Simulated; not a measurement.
**The (110) surface of tetragonal SrTiO3 in its 1x1 cell (cut with top plane 3 O + 2 Ti, bottom plane 2 O + 2 Sr), relaxed from an ideal cut (the real face may reconstruct), with unlike faces, outermost plane spacing 0.17 Å in the ideal cut**

Method: PBE (plane waves to 420 eV, PAW).

Slab: 40 atoms, O24Sr8Ti8, 13.9 Å thick at the start; k 5x5x1, smearing 0.025 eV, dipole-corrected; all atoms relaxed; held to the start's symmetry, so lower structures may exist; no spin, no spin-orbit, no U.

```json
{
  "surface energy (mean of two unlike faces)": "1.01 J/m^2",
  "surface energy before relaxation (mean of two unlike faces)": "1.21 J/m²",
  "energy_released_by_relaxation": "0.78 eV",
  "cost": "roughly 14 core-minutes"
}
```
